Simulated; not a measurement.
Step 8 of a relaxation of a melt-quenched model of amorphous Hf18O39Mo. It is a model cell: composition and starting density were chosen by hand, and all elements were melted together.

```
CELL_PARAMETERS angstrom
      9.30868    -0.11683     0.09015
     -0.11683     9.00088    -0.12089
      0.09015    -0.12089     9.02657
ATOMIC_POSITIONS crystal
  Hf 0.64626 0.13829 0.03870
  Hf 0.43675 0.39702 0.15781
  Hf 0.50111 0.25347 0.60318
  Hf 0.05951 0.29675 0.27252
  Hf 0.62978 0.47369 0.85162
  Hf 0.02039 0.54676 0.00909
  Hf 0.54262 0.89677 0.68807
  Hf 0.26797 0.01951 0.15781
  Hf 0.18351 0.08539 0.51735
  Hf 0.64372 0.91607 0.33350
  Hf 0.07714 0.46245 0.61221
  Hf 0.86341 0.72894 0.73574
  Hf 0.19930 0.87373 0.80814
  Hf 0.23219 0.29312 0.86238
  Hf 0.49058 0.78242 0.00547
  Hf 0.03290 0.72952 0.39861
  Hf 0.87476 0.12821 0.73625
  Hf 0.90257 0.90533 0.11234
  O  0.08642 0.73156 0.63399
  O  0.22168 0.38385 0.08631
  O  0.41908 0.60024 0.28105
  O  0.00685 0.24220 0.48909
  O  0.64258 0.35835 0.05335
  O  0.34366 0.00465 0.64908
  O  0.46042 0.90777 0.21336
  O  0.26892 0.82613 0.02638
  O  0.84528 0.54098 0.88012
  O  0.84099 0.06863 0.94445
  O  0.93605 0.38924 0.12906
  O  0.21306 0.08127 0.93239
  O  0.43498 0.17428 0.11399
  O  0.56123 0.75271 0.49303
  O  0.16020 0.51864 0.83081
  O  0.04246 0.07082 0.17880
  O  0.02082 0.29407 0.77740
  O  0.38771 0.76613 0.78448
  O  0.98969 0.80483 0.91006
  O  0.01681 0.71102 0.16871
  O  0.64543 0.70673 0.80807
  O  0.18002 0.89823 0.37340
  O  0.57833 0.06034 0.50610
  O  0.05359 0.00732 0.67868
  O  0.29809 0.56719 0.56208
  O  0.57119 0.47854 0.62251
  O  0.77293 0.92220 0.66937
  O  0.49351 0.36635 0.38947
  O  0.85603 0.84815 0.35539
  O  0.54981 0.98366 0.89855
  O  0.73894 0.08559 0.22502
  O  0.69334 0.25189 0.73147
  O  0.27093 0.28240 0.62156
  O  0.47800 0.55806 0.99989
  O  0.88610 0.56730 0.57600
  O  0.25008 0.19225 0.32589
  O  0.09684 0.50632 0.38143
  O  0.69694 0.81243 0.11174
  O  0.44727 0.31410 0.82669
  Mo 0.46194 0.56879 0.47217
```

Method: PBE, scalar-relativistic without spin-orbit coupling (plane waves to 420 eV, PAW). Sampling: the zone centre alone; Fermi-Dirac width 0.02 eV; no spin polarisation.

Q: Predict the force on each atom.

A: 
```json
[
 {"atom": "Hf1", "Fx": "0.00", "Fy": "0.00", "Fz": "-0.08"},
 {"atom": "Hf2", "Fx": "0.03", "Fy": "-0.05", "Fz": "0.02"},
 {"atom": "Hf3", "Fx": "-0.05", "Fy": "-0.07", "Fz": "-0.06"},
 {"atom": "Hf4", "Fx": "0.01", "Fy": "0.00", "Fz": "-0.02"},
 {"atom": "Hf5", "Fx": "-0.02", "Fy": "0.09", "Fz": "0.00"},
 {"atom": "Hf6", "Fx": "-0.05", "Fy": "0.07", "Fz": "0.01"},
 {"atom": "Hf7", "Fx": "0.03", "Fy": "-0.07", "Fz": "-0.03"},
 {"atom": "Hf8", "Fx": "0.03", "Fy": "-0.02", "Fz": "0.06"},
 {"atom": "Hf9", "Fx": "-0.04", "Fy": "-0.08", "Fz": "-0.04"},
 {"atom": "Hf10", "Fx": "0.02", "Fy": "0.08", "Fz": "-0.03"},
 {"atom": "Hf11", "Fx": "-0.07", "Fy": "-0.07", "Fz": "0.00"},
 {"atom": "Hf12", "Fx": "-0.02", "Fy": "0.00", "Fz": "0.04"},
 {"atom": "Hf13", "Fx": "-0.06", "Fy": "-0.02", "Fz": "-0.02"},
 {"atom": "Hf14", "Fx": "0.03", "Fy": "-0.04", "Fz": "0.04"},
 {"atom": "Hf15", "Fx": "-0.01", "Fy": "0.00", "Fz": "0.08"},
 {"atom": "Hf16", "Fx": "-0.03", "Fy": "0.01", "Fz": "0.00"},
 {"atom": "Hf17", "Fx": "0.00", "Fy": "-0.04", "Fz": "-0.06"},
 {"atom": "Hf18", "Fx": "-0.02", "Fy": "0.03", "Fz": "-0.01"},
 {"atom": "O19", "Fx": "0.02", "Fy": "0.03", "Fz": "0.01"},
 {"atom": "O20", "Fx": "0.03", "Fy": "-0.03", "Fz": "-0.01"},
 {"atom": "O21", "Fx": "-0.05", "Fy": "-0.10", "Fz": "0.04"},
 {"atom": "O22", "Fx": "-0.02", "Fy": "-0.01", "Fz": "0.02"},
 {"atom": "O23", "Fx": "-0.06", "Fy": "0.07", "Fz": "0.06"},
 {"atom": "O24", "Fx": "0.06", "Fy": "0.06", "Fz": "-0.02"},
 {"atom": "O25", "Fx": "-0.06", "Fy": "-0.03", "Fz": "-0.03"},
 {"atom": "O26", "Fx": "0.02", "Fy": "0.02", "Fz": "0.04"},
 {"atom": "O27", "Fx": "-0.01", "Fy": "0.01", "Fz": "0.02"},
 {"atom": "O28", "Fx": "0.01", "Fy": "-0.02", "Fz": "0.00"},
 {"atom": "O29", "Fx": "0.02", "Fy": "-0.03", "Fz": "-0.05"},
 {"atom": "O30", "Fx": "0.01", "Fy": "-0.02", "Fz": "0.00"},
 {"atom": "O31", "Fx": "0.11", "Fy": "-0.05", "Fz": "0.00"},
 {"atom": "O32", "Fx": "0.01", "Fy": "-0.04", "Fz": "0.01"},
 {"atom": "O33", "Fx": "0.00", "Fy": "0.00", "Fz": "0.03"},
 {"atom": "O34", "Fx": "0.01", "Fy": "0.01", "Fz": "0.00"},
 {"atom": "O35", "Fx": "-0.03", "Fy": "0.02", "Fz": "-0.03"},
 {"atom": "O36", "Fx": "0.03", "Fy": "0.04", "Fz": "0.02"},
 {"atom": "O37", "Fx": "0.01", "Fy": "-0.01", "Fz": "-0.01"},
 {"atom": "O38", "Fx": "0.00", "Fy": "-0.02", "Fz": "0.01"},
 {"atom": "O39", "Fx": "0.01", "Fy": "-0.01", "Fz": "-0.05"},
 {"atom": "O40", "Fx": "0.00", "Fy": "0.06", "Fz": "-0.01"},
 {"atom": "O41", "Fx": "0.00", "Fy": "0.01", "Fz": "0.01"},
 {"atom": "O42", "Fx": "0.03", "Fy": "0.03", "Fz": "0.01"},
 {"atom": "O43", "Fx": "0.13", "Fy": "0.05", "Fz": "-0.07"},
 {"atom": "O44", "Fx": "-0.02", "Fy": "-0.07", "Fz": "0.02"},
 {"atom": "O45", "Fx": "0.01", "Fy": "0.01", "Fz": "-0.02"},
 {"atom": "O46", "Fx": "0.04", "Fy": "-0.04", "Fz": "-0.01"},
 {"atom": "O47", "Fx": "-0.01", "Fy": "0.01", "Fz": "0.01"},
 {"atom": "O48", "Fx": "-0.02", "Fy": "0.00", "Fz": "0.03"},
 {"atom": "O49", "Fx": "-0.05", "Fy": "-0.03", "Fz": "-0.09"},
 {"atom": "O50", "Fx": "0.04", "Fy": "-0.03", "Fz": "0.13"},
 {"atom": "O51", "Fx": "-0.02", "Fy": "0.03", "Fz": "0.05"},
 {"atom": "O52", "Fx": "0.00", "Fy": "0.04", "Fz": "-0.01"},
 {"atom": "O53", "Fx": "-0.02", "Fy": "0.01", "Fz": "-0.02"},
 {"atom": "O54", "Fx": "0.01", "Fy": "0.01", "Fz": "-0.02"},
 {"atom": "O55", "Fx": "-0.03", "Fy": "-0.05", "Fz": "0.01"},
 {"atom": "O56", "Fx": "-0.01", "Fy": "-0.01", "Fz": "0.00"},
 {"atom": "O57", "Fx": "0.00", "Fy": "0.01", "Fz": "0.05"},
 {"atom": "Mo58", "Fx": "0.01", "Fy": "0.25", "Fz": "-0.04"}
]
```
(forces in eV/Å)
